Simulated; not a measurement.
The reference is SiC (space group P6_3mc, No. 186; a = 3.095 Å, c = 15.186 Å). Axes: x lies along a and z along c of the hexagonal cell.

Structures relaxed with PBE/PAW, spin-orbit coupling left out, earlier PAW set.

Base:

Simulated powder pattern, Cu Kα1, λ = 1.54056 Å (kinematic, ideal powder, no thermal factors, no anomalous dispersion; the 8 strongest lines at most, above 2 %, up to 2θ = 90°):

```
2θ (°)  I/Imax (%)    hkl
------  ----------  -----
33.93           56  (101)
35.44           67  (006)
35.49          100  (102)
37.95           60  (103)
59.63           31  (108)
59.70           62  (110)
65.29           28  (109)
71.38           47  (116)
```

One thing is altered: the symmetric strain tensor [0.0043 -0.0077 -0.0050; -0.0077 0.0026 0.0092; -0.0050 0.0092 0.0153]; the atoms relax in the strained cell.

### Question
Predict the new powder pattern.

### Answer

Simulated powder pattern, Cu Kα1, λ = 1.54056 Å (kinematic, ideal powder, no thermal factors, no anomalous dispersion; the 8 strongest lines at most, above 2 %, up to 2θ = 90°):

```json
[
 {"2θ (°)": "34.01", "I/Imax (%)": "22", "hkl": "(101)"},
 {"2θ (°)": "34.89", "I/Imax (%)": "100", "hkl": "(006)"},
 {"2θ (°)": "35.14", "I/Imax (%)": "20", "hkl": "(012)"},
 {"2θ (°)": "35.29", "I/Imax (%)": "19", "hkl": "(1 -1 2)"},
 {"2θ (°)": "35.51", "I/Imax (%)": "19", "hkl": "(102)"},
 {"2θ (°)": "59.09", "I/Imax (%)": "24", "hkl": "(1 -2 0)"},
 {"2θ (°)": "59.43", "I/Imax (%)": "24", "hkl": "(2 -1 0)"},
 {"2θ (°)": "59.95", "I/Imax (%)": "23", "hkl": "(110)"}
]
```

The indices refer to the base's conventional cell; one index is shown for lines that coincide. The space group is now P1 (No. 1).

Whether these cells are dynamically stable was not tested.
